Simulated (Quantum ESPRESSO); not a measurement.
# Quantum ESPRESSO run on Ba3AlN3 (P6_3/m, 14 atoms in the cell): self-consistent single point

Computed with PBEsol, GBRV 1.5 ultrasoft (PBESOL) pseudopotentials (plane waves; Quantum ESPRESSO).

This input was run:

```fortran
&CONTROL
   calculation = 'scf',
   prefix = 'Ba3AlN3',
   outdir = './tmp',
   pseudo_dir = './',
   tprnfor = .true.,
   tstress = .true.,
/
&SYSTEM
   ibrav = 0,
   nat = 14,
   ntyp = 3,
   ecutwfc = 40,
   ecutrho = 200,
   occupations = 'smearing',
   smearing = 'gaussian',
   degauss = 0.0036749,
/
&ELECTRONS
   conv_thr = 1.0e-11,
   mixing_beta = 0.4,
/
ATOMIC_SPECIES
Ba   137.3270  ba_pbesol_v1.uspp.F.UPF
Al    26.9815  al_pbesol_v1.uspp.F.UPF
N     14.0070  n_pbesol_v1.2.uspp.F.UPF
ATOMIC_POSITIONS {crystal}
Ba    0.94235000    0.63672000    0.25000000
Ba    0.05765000    0.36328000    0.75000000
Ba    0.30563000    0.94235000    0.75000000
Ba    0.69437000    0.05765000    0.25000000
Ba    0.36328000    0.30563000    0.25000000
Ba    0.63672000    0.69437000    0.75000000
Al    0.66666667    0.33333333    0.75000000
Al    0.33333333    0.66666667    0.25000000
N     0.87542000    0.56575000    0.75000000
N     0.12458000    0.43425000    0.25000000
N     0.30967000    0.87542000    0.25000000
N     0.69033000    0.12458000    0.75000000
N     0.43425000    0.30967000    0.75000000
N     0.56575000    0.69033000    0.25000000
K_POINTS {automatic}
2 2 3  0 0 0
CELL_PARAMETERS {angstrom}
   8.28910529    -0.00000029     0.00000000
  -4.14455239     7.17857590     0.00000000
   0.00000000     0.00000000     5.54602600
```

Log, with long lists cut:

```
     Message from routine setup:
     using ibrav=0 with symmetry is DISCOURAGED, use correct ibrav instead
     G-vector sticks info
     --------------------
     sticks:   dense  smooth     PW     G-vecs:    dense   smooth      PW
     Sum        3403    2713    745               106529    76159   10967

     bravais-lattice index     =            0
     lattice parameter (alat)  =      15.6641  a.u.
     unit-cell volume          =    2227.0217 (a.u.)^3
     number of atoms/cell      =           14
     number of atomic types    =            3
     number of electrons       =        96.00
     number of Kohn-Sham states=           58
     kinetic-energy cutoff     =      40.0000  Ry
     charge density cutoff     =     200.0000  Ry
     scf convergence threshold =      1.0E-11
     mixing beta               =       0.4000
     number of iterations used =            8  plain     mixing
     Exchange-correlation= SLA  PW   PSX  PSC
                           (   1   4  10   8   0   0   0)

     crystal axes: (cart. coord. in units of alat)
               a(1) = (   1.000000  -0.000000   0.000000 )
               a(2) = (  -0.500000   0.866025   0.000000 )
               a(3) = (   0.000000   0.000000   0.669074 )

     reciprocal axes: (cart. coord. in units 2 pi/alat)
               b(1) = (  1.000000  0.577350 -0.000000 )
               b(2) = (  0.000000  1.154701 -0.000000 )
               b(3) = ( -0.000000 -0.000000  1.494603 )

     ./ba_pbesol_v1.uspp.F.UPF
     Pseudo is Ultrasoft + core correction, Zval = 10.0
     Using radial grid of  907 points,  7 beta functions with:
     Q(r) pseudized with  6 coefficients,  rinner =    1.700   1.700   1.700
                                                       1.700   1.700   1.700
                                                       1.700

     ./al_pbesol_v1.uspp.F.UPF
     Pseudo is Ultrasoft + core correction, Zval =  3.0
   [... lines left out ...]
         9        N      tau(   9) = (   0.5925450   0.4899539   0.5018056  )
        10        N      tau(  10) = (  -0.0925450   0.3760715   0.1672685  )
        11        N      tau(  11) = (  -0.1280400   0.7581360   0.1672685  )
        12        N      tau(  12) = (   0.6280400   0.1078894   0.5018056  )
        13        N      tau(  13) = (   0.2794150   0.2681821   0.5018056  )
        14        N      tau(  14) = (   0.2205850   0.5978433   0.1672685  )

     number of k points=     4  Gaussian smearing, width (Ry)=  0.0037
                       cart. coord. in units 2pi/alat
        k(    1) = (   0.0000000   0.0000000   0.0000000), wk =   0.1666667
        k(    2) = (   0.0000000   0.0000000   0.4982009), wk =   0.3333333
        k(    3) = (  -0.0000000  -0.5773503   0.0000000), wk =   0.5000000
        k(    4) = (  -0.0000000  -0.5773503   0.4982009), wk =   1.0000000

     Dense  grid:   106529 G-vectors     FFT dimensions: (  72,  72,  48)

     Smooth grid:    76159 G-vectors     FFT dimensions: (  64,  64,  48)

     Initial potential from superposition of free atoms

     starting charge      95.9123, renormalised to      96.0000

     negative rho (up, down):  5.711E-01 0.000E+00
     Self-consistent Calculation

     iteration #  1     ecut=    40.00 Ry     beta= 0.40
     Davidson diagonalization with overlap
     ethr =  1.00E-02,  avg # of iterations =  2.0

     negative rho (up, down):  5.554E-01 0.000E+00

     total energy              =    -553.65390628 Ry
     estimated scf accuracy    <       6.69902383 Ry

     iteration #  2     ecut=    40.00 Ry     beta= 0.40
     Davidson diagonalization with overlap
     ethr =  6.98E-03,  avg # of iterations =  3.0

     negative rho (up, down):  5.435E-01 0.000E+00

     total energy              =    -555.31128866 Ry
     estimated scf accuracy    <       2.33633693 Ry

     iteration #  3     ecut=    40.00 Ry     beta= 0.40
     Davidson diagonalization with overlap
     ethr =  2.43E-03,  avg # of iterations =  2.0

     negative rho (up, down):  5.348E-01 0.000E+00

     total energy              =    -555.67655724 Ry
     estimated scf accuracy    <       0.12126954 Ry

   [... 12 blocks of this kind left out ...]

     iteration # 16     ecut=    40.00 Ry     beta= 0.40
     Davidson diagonalization with overlap
     ethr =  1.00E-13,  avg # of iterations =  2.0

     negative rho (up, down):  5.138E-01 0.000E+00

     total energy              =    -555.67855123 Ry
     estimated scf accuracy    <          1.6E-11 Ry

     iteration # 17     ecut=    40.00 Ry     beta= 0.40
     Davidson diagonalization with overlap
     ethr =  1.00E-13,  avg # of iterations =  1.0

     negative rho (up, down):  5.138E-01 0.000E+00
     End of self-consistent calculation

          k = 0.0000 0.0000 0.0000 (  9513 PWs)   bands (ev):

   -18.9336 -18.7983 -18.7982 -18.7913 -18.7913 -18.7260  -5.8910  -5.3781
    -5.2854  -5.2854  -5.1200  -5.1200  -4.6734  -4.5861  -4.3334  -4.3334
    -4.1300  -4.1300  -4.1165  -4.1003  -4.1003  -3.9801  -3.9801  -3.6383
    -3.1927  -3.1156  -2.9624  -2.9624  -2.7744  -2.7744   4.2237   4.5111
     5.6878   5.6878   5.6984   5.6984   5.7258   6.3968   7.1842   7.1842
     7.2413   7.3020   7.3482   7.3482   7.3632   7.3632   7.5799   7.5799
     8.0009   9.7897  10.0561  10.0690  10.5654  10.5654  10.6694  10.8450
    10.8450  11.5308

          k = 0.0000 0.0000 0.4982 (  9495 PWs)   bands (ev):

   -18.8810 -18.7944 -18.7944 -18.7909 -18.7909 -18.7772  -5.9881  -5.7172
    -5.6356  -5.6356  -5.5772  -5.5772  -4.5831  -4.4463  -4.2253  -4.2253
    -4.1839  -4.0475  -4.0475  -3.8850  -3.7875  -3.7875  -3.7588  -3.7588
    -2.7742  -2.6783  -2.6566  -2.6566  -2.5767  -2.5767   4.3289   4.4355
     5.5555   5.6080   5.6080   5.6774   5.6774   5.9023   6.6607   6.6607
     6.6967   6.6967   7.1390   7.1636   7.1636   7.1671   7.3576   7.3576
     8.6973   9.6255   9.7011   9.8121  10.4538  10.7448  10.7448  11.2224
    11.4544  11.4544

   [... 2 blocks of this kind left out ...]

     the Fermi energy is     7.8370 ev

!    total energy              =    -555.67855123 Ry
     estimated scf accuracy    <          2.8E-12 Ry
     smearing contrib. (-TS)   =      -0.00000001 Ry
     internal energy E=F+TS    =    -555.67855122 Ry

     The total energy is F=E-TS. E is the sum of the following terms:
     one-electron contribution =     -77.60164942 Ry
     hartree contribution      =      86.15635320 Ry
     xc contribution           =    -206.45703415 Ry
     ewald contribution        =    -357.77622085 Ry

     convergence has been achieved in  17 iterations

     negative rho (up, down):  5.138E-01 0.000E+00

     Forces acting on atoms (cartesian axes, Ry/au):

     atom    1 type  1   force =     0.00018918   -0.00004813   -0.00000000
     atom    2 type  1   force =    -0.00018918    0.00004813    0.00000000
     atom    3 type  1   force =     0.00013627    0.00013977   -0.00000000
     atom    4 type  1   force =    -0.00013627   -0.00013977    0.00000000
     atom    5 type  1   force =    -0.00005291    0.00018790   -0.00000000
     atom    6 type  1   force =     0.00005291   -0.00018790   -0.00000000
     atom    7 type  2   force =     0.00000000   -0.00000000   -0.00000000
     atom    8 type  2   force =    -0.00000000   -0.00000000    0.00000000
     atom    9 type  3   force =     0.00550974    0.00893675    0.00000000
     atom   10 type  3   force =    -0.00550974   -0.00893675    0.00000000
     atom   11 type  3   force =    -0.00498458    0.00923995    0.00000000
     atom   12 type  3   force =     0.00498458   -0.00923995   -0.00000000
     atom   13 type  3   force =    -0.01049432    0.00030320    0.00000000
     atom   14 type  3   force =     0.01049432   -0.00030320    0.00000000

     Total force =     0.025721     Total SCF correction =     0.000001

     negative rho (up, down):  5.138E-01 0.000E+00
          total   stress  (Ry/bohr**3)                   (kbar)     P=       -7.29
  -0.00002316   0.00000000  -0.00000000           -3.41        0.00       -0.00
   0.00000000  -0.00002316  -0.00000000            0.00       -3.41       -0.00
  -0.00000000  -0.00000000  -0.00010238           -0.00       -0.00      -15.06

   JOB DONE.
```

The run converged in 17 iterations.

The starting cell comes from a database of computed structures (which also holds hypothetical and non-ambient phases and stackings), without a prior relaxation at this level. Its lattice was rescaled by a random factor within 2.5 % of one.

Cost on one core of a shared machine: roughly 4 min.
